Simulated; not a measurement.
## CoSi under a change: uniaxial strain ε_zz = −4.59 %

Base system: CoSi (space group P2_13, No. 198; a = 4.4307 Å; non-magnetic). Axes: x, y, z lie along the cube axes.

Now apply this change: uniaxial strain ε_zz = −4.59 %, all other strain components held at zero; the atoms relax in the strained cell.

Method: PBE (PAW; 420 eV plane waves; spin-orbit coupling left out). Γ-centred 11×11×11 mesh, Fermi–Dirac width 0.05 eV.

The volume per atom drops by 0.50 Å³ to 10.37 Å³ and the space group becomes P2_12_12_1 (No. 19) (base: P2_13 (No. 198)). The shortest interatomic distance decreases by 0.112 bohr, from 4.377 bohr to 4.265 bohr and the energy grows by 31 meV/atom. The pressure (mean of the normal stresses, compression positive) goes from zero to 12.1 GPa and the band gap remains zero. The stress (xx, yy, zz, yz, xz, xy; compression positive) comes out as (7.5, 7.8, 21.1, 0.0, 0.0, 0.0) GPa (rough).

Without a gap, meshes like the base's 11×11×11 leave anisotropic stresses uncertain by several tenths of a GPa, and small strain energies with them. No phonon test of stability was made. Starting moments died away, wholly or in part, for the base; another magnetic solution may exist. All final runs are without spin polarisation. The zero or small gap of CoSi can change with the level of theory.
